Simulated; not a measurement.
**Response to strain in ZrB2**

Consider ZrB₂ (space group P6/mmm, No. 191; a = 3.171 Å, c = 3.542 Å; relaxed with 0.1 eV smearing). Axes: x lies along a and z along c of the hexagonal cell.

Strains are applied to the cell and any free atomic positions relax.

All numbers come from Kohn–Sham DFT with the PBE functional, run with PAW and 420 eV plane waves, spin-orbit coupling left out.

Candidates:
(a) tensor shear ε_xz = +0.57 %
(b) tensor shear ε_xz = +1.43 %
(c) tensor shear ε_xz = +1.71 %
(d) tensor shear ε_xz = +2.00 %

Notes on the quantities. energy relative to the base: free energy F.

Problem. Order them by energy relative to the base, highest first.

Solution. (d) tensor shear ε_xz = +2.00 % (+13 meV/atom), (c) tensor shear ε_xz = +1.71 % (+9.4 meV/atom), (b) tensor shear ε_xz = +1.43 % (+6.6 meV/atom), (a) tensor shear ε_xz = +0.57 % (+1.0 meV/atom)

Whether these cells are dynamically stable was not tested. All final runs are without spin polarisation.
